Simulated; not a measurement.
## Response to strain in Ge

Start from Ge in the diamond structure (space group Fd-3m, No. 227; a = 5.762 Å). Axes: x, y, z lie along the cube axes.

Strains are applied to the cell and any free atomic positions relax; under biaxial strain the out-of-plane vector relaxes too.

Method: PBE, PAW, cutoff 420 eV, spin-orbit coupling left out, earlier PAW set.

Candidates:
(a) biaxial strain +1.04 %, plane normal [001], relaxed out of plane
(b) biaxial strain −2.08 %, plane normal [111], relaxed out of plane
(c) uniaxial strain ε_xx = +4.28 %
(d) biaxial strain +3.67 %, plane normal [110], relaxed out of plane

Notes on the quantities. energy relative to the base: free energy F.

Q: Order them by energy relative to the base, lowest first.

A: (a) biaxial strain +1.04 %, plane normal [001], relaxed out of plane (+1.8 meV/atom), (b) biaxial strain −2.08 %, plane normal [111], relaxed out of plane (+9.9 meV/atom), (c) uniaxial strain ε_xx = +4.28 % (+13 meV/atom), (d) biaxial strain +3.67 %, plane normal [110], relaxed out of plane (+25 meV/atom)

A biaxial case was relaxed in a doubled cell and then solved in the primitive one. No phonon test of stability was made.
